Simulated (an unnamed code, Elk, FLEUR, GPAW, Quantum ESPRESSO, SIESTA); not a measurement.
V3Si (Pm-3n, 8 atoms in the cell) computed with different codes at matched settings

Self-consistent single point, at a second geometry (lattice scaled by 0.98). First geometry:

```
CELL_PARAMETERS angstrom
      4.61341     0.00000     0.00000
      0.00000     4.61341     0.00000
      0.00000     0.00000     4.61341
ATOMIC_POSITIONS crystal
  V  0.25000 0.00000 0.50000
  V  0.75000 0.00000 0.50000
  V  0.50000 0.75000 0.00000
  V  0.50000 0.25000 0.00000
  V  0.00000 0.50000 0.75000
  V  0.00000 0.50000 0.25000
  Si 0.00000 0.00000 0.00000
  Si 0.50000 0.50000 0.50000
```
Moments meant for the start (each program seeds them in its own way; μB, in the order of the atoms V V V V V V Si Si): 2.0 2.0 2.0 2.0 2.0 2.0 0.0 0.0.

Shared settings, as the unnamed code writes them: kpoints.mp_grid.grid = 5 5 5; scf.occupations.method = fermi_dirac; scf.occupations.width = 0.1 eV. Potentials and cutoffs stand in the table.

```json
[
 {"code": "SIESTA", "model": "GGA PBE, numerical atomic orbitals DZP, PseudoDojo PBE standard norm-conserving potentials (rewritten from UPF to PSML)", "ΔF from the first geometry (meV/atom)": "89.9", "pressure (GPa)": "28.84", "cutoff": "grid 400 Ry"},
 {"code": "FLEUR", "model": "PBE, all-electron FLAPW (FLEUR), scalar-relativistic valence", "ΔF from the first geometry (meV/atom)": "93.7", "pressure (GPa)": "–", "cutoff": "Kmax 4 1/bohr"},
 {"code": "GPAW", "model": "PBE, GPAW PAW datasets PBE (gpaw-data 1.0.1)", "ΔF from the first geometry (meV/atom)": "100.2", "pressure (GPa)": "31.01", "cutoff": "800 eV"},
 {"code": "Elk", "model": "PBE, all-electron FP-LAPW, Elk's shipped species files, default APW+lo basis", "ΔF from the first geometry (meV/atom)": "103.2", "pressure (GPa)": "–", "cutoff": "default"},
 {"code": "Quantum ESPRESSO", "model": "PBE, PseudoDojo standard norm-conserving (PBE) pseudopotentials", "ΔF from the first geometry (meV/atom)": "91.4", "pressure (GPa)": "28.85", "cutoff": "85 Ry"},
 {"code": "unnamed code", "model": "PBE, PAW files", "ΔF from the first geometry (meV/atom)": "91.5", "pressure (GPa)": "28.65", "cutoff": "420 eV"}
]
```

A dash marks a value that a program does not give, or that is left out as unsure.

On the unnamed code's run: the starting moments vanished: the run ended non-magnetic, which need not be the lowest state. The program warned that a starting moment was not kept.

The spread over the programs that give each value: ΔF from the first geometry within 13.3 meV/atom; pressure within 2.36 GPa.

SIESTA uses small atom-centred bases, whose incompleteness enters pressures, forces and empty levels differently from a plane-wave cutoff. FLEUR and Elk treat all electrons, but the usual bases taken here (sphere radii, linearisation, local orbitals, empty states) were not tested for convergence, so the values are no reference for the others. The unnamed code's pressure is given at a fixed set of plane waves, as the other plane-wave codes print theirs; with its correction for the finite basis it is 28.90 GPa (the shift of 0.25 GPa shows how far the cutoff is from converged). In the pressure, GPAW (by 2.16) lies more than 1 GPa from the median of the plane-wave programs.

The starting cell comes from a database of computed structures (which also holds hypothetical and non-ambient phases and stackings), without a prior relaxation at this level. Its lattice was rescaled by a random factor within 2.5 % of one. For this run, on top of that: lattice scaled by 0.98.

Keys are those of the unnamed code.
